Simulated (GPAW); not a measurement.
Short convergence ladders for Sn (Immm, 1 atom in the cell)

```yaml
crystal:
  lattice:
    - [-1.69629, 1.96052, 2.11419]
    - [1.69629, -1.96052, 2.11419]
    - [1.69629, 1.96052, -2.11419]
  atoms:
    - { symbol: Sn, position: [0.00000, 0.00000, 0.00000] }
```

Base method: PBEsol, GPAW PAW datasets PBEsol (made by gpaw-setup) (plane waves; GPAW).

Base settings: mode = pw; ecut = 550 eV; xc = PBEsol; kpts = 6 6 6; mesh shift (steps) = 0 0 0; occupations.name = fermi-dirac; occupations.width = 0.1 eV; nbands = -7; convergence.forces = 0.001 eV/Å; symmetry.symmorphic = false.

The count of work is k-points × plane waves × bands × iterations; it is no time. 

**Shifted k-point meshes**

In this ladder: kpts_shift = 0.5 0.5 0.5.

Only quantities that move along the ladder and can be compared are tabulated.

```tsv
kpts	free energy less the last step's (meV/atom)	pressure (GPa)	count of work / last
2 2 2	1565.64	-0.13	0.0034
4 4 4	-88.73	-3.31	0.013
6 6 6	2.80	-3.44	0.041
8 8 8	5.45	-3.05	0.074
10 10 10	-10.60	-3.37	0.14
12 12 12	-3.62	-3.39	0.24
20 20 20	0.00	-3.30	1.0
```

Coarsest kpts that holds the pressure within 0.5 GPa of the last step, with all finer ones: 4 4 4, at 0.013 of the last step's count of work; the step before is off by 3.2 GPa.

Coarsest kpts that holds the free energy within 5 meV/atom: not settled: the last two steps still differ by 3.6 meV/atom, over half the tolerance, so the ladder does not show it.

**The width of Fermi-Dirac smearing**

In this ladder: kpts = 10 10 10.

Narrow widths need finer meshes than wide ones, so the last steps can hold mesh noise.

Only quantities that move along the ladder and can be compared are tabulated; pressure and forces are left out, as mesh noise rules them at narrow widths.

| occupations.width | free energy less the last step's (meV/atom) | energy extrapolated to zero width less the last step's (meV/atom) |
|---|---|---|
| 1 eV | -934.22 | -12.80 |
| 0.5 eV | -229.62 | -3.05 |
| 0.3 eV | -77.74 | -0.96 |
| 0.1 eV | 0.00 | 0.00 |

Widest occupations.width that holds the free energy within 5 meV/atom: not settled: the last two steps still differ by 78 meV/atom, over half the tolerance, so the ladder does not show it.

Widest occupations.width that holds the energy extrapolated to zero width within 2 meV/atom: not settled: at a width of 0.1 eV the shifted 10 10 10 mesh above is still 10.60 meV/atom from its last step, so mesh noise can be larger than the small differences in this column.

The extrapolation to zero width removes most of the smearing's effect on the energy.

**The mesh under tetrahedron occupations**

In this ladder: occupations.name = improved-tetrahedron-method; occupations.width = default.

Only quantities that move along the ladder and can be compared are tabulated.

```csv
kpts,free energy less the last step's (meV/atom),pressure (GPa),count of work / last
5 5 5,-9.73,-2.49,0.013
7 7 7,-7.03,-2.95,0.035
8 8 8,-9.40,-3.19,0.045
12 12 12,-0.46,-3.20,0.14
19 19 19,-0.21,-3.30,0.51
24 24 24,0.00,-3.31,1.0
```

Coarsest kpts that holds the free energy within 1 meV/atom of the last step, with all finer ones: 12 12 12, at 0.14 of the last step's count of work; the step before is off by 9.4 meV/atom.

Coarsest kpts that holds the pressure within 0.2 GPa of the last step, with all finer ones: 8 8 8, at 0.045 of the last step's count of work; the step before is off by 0.35 GPa.

On the base run: the starting cell comes from a database of computed structures (which also holds hypothetical and non-ambient phases and stackings), without a prior relaxation at this level. Its lattice was rescaled by up to half a per cent.

Left out of this page: 2 runs of the series outside the window shown, repeating another row's setting, or not comparable.
